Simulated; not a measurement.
A set of related cells and their work function (top / bottom face where they differ).

Cell A: a slab of Ir (fcc, Fm-3m) cut along (111), 21 atoms, hexagonal cell of 5.48 Å (26.0 Å²), symmetry P3m1 within 0.02 Å, 10.8 Å thick under 16 Å of vacuum, in-plane vectors held at the crystal's; planes from bottom to top: Ir4 × 5 | Cl; added, foreign or displaced atoms, above the top plane: Cl bound to 3 Ir at 2.52 Å; spin state with PBE: run without spin, k-point mesh 10×10×1.
```
Ir20Cl
1.0
    5.47502     0.00000     0.00000
    2.73751     4.74151     0.00000
    0.00000     0.00000    26.87891
Ir Cl
20 1
Cartesian
  5.47502   1.58050   8.05310
  2.73751   1.57875   8.05016
  6.84226   3.95214   8.05016
  4.10779   3.95214   8.05016
  0.00000   0.00141  10.24139
  2.73751   0.00000  10.23446
  1.36754   2.37005  10.24139
  4.10749   2.37005  10.24139
  1.37035   0.78933  12.46798
  4.10467   0.78933  12.46798
  2.73751   3.16101  12.46700
  5.47502   3.16285  12.46798
  5.47502   1.58050  14.78362
  2.73751   1.58154  14.68033
  6.84468   3.95074  14.68033
  4.10537   3.95074  14.68033
  0.00000   0.02457  16.90910
  2.73751   0.00000  16.85153
  1.34748   2.35847  16.90910
  4.12755   2.35847  16.90910
  2.73751   3.16101  18.84910
```

Cell B: a slab of Ir (fcc, Fm-3m) cut along (111), 6 atoms, hexagonal cell of 2.74 Å (6.5 Å²), symmetry P3m1 within 0.02 Å, 11.0 Å thick under 16 Å of vacuum, in-plane vectors held at the crystal's; planes from bottom to top: Ir × 5 | Cl; added, foreign or displaced atoms, above the top plane: Cl bound to 3 Ir at 2.69 Å; spin state with PBE: run without spin, k-point mesh 19×19×1.
```xyz
6
Lattice="2.7375 0.0000 0.0000 1.3688 2.3708 0.0000 0.0000 0.0000 26.8789" Properties=species:S:1:pos:R:3 pbc="T T T"
Ir     2.7375     1.5805     8.0227
Ir     0.0000     0.0000    10.2135
Ir     1.3688     0.7903    12.4359
Ir     2.7375     1.5805    14.6851
Ir     0.0000     0.0000    16.8485
Cl     1.3688     0.7903    19.0250
```

Computed with an electronic-structure code (plane waves, PAW), its PAW set soft_1, cutoff 420 eV, 500 eV for r2SCAN. The structures are at rest with PBE, within the held lattices; other levels are single points on them. Neutral cells; Fermi-Dirac smearing of at most 0.10 eV in the solids, energies taken to zero width. The lattices are those relaxed with PBE, so at other levels the solids can be strained, which adds to the spread. Larger cells are relaxed from a start prepared with the learned potential CHGNet till forces fall under 0.03 eV/Å, which some starts already meet. No structure search was made; lower ones may exist. Spin-orbit coupling is left out. No Hubbard U is applied. No correction for cell size. A dispersion term ran beside these levels; it doesn't touch the electrons. Vacuum level less Fermi level; the slabs are metallic.

Q: Predict the work function (top / bottom face where they differ) (eV) of each cell with r2SCAN.

A: 
```tsv
system	r2SCAN
A	5.04 / 5.55
B	5.42 / 5.53
```

With r2SCAN the top face's value of B exceeds that of A by 0.38 eV.

Q: And at the other levels?

A: 
```tsv
system	PBE
A	4.92 / 5.51
B	5.19 / 5.49
```

With PBE the top face's value of B exceeds that of A by 0.27 eV.

The program is a quantum-chemistry and plane-wave code.
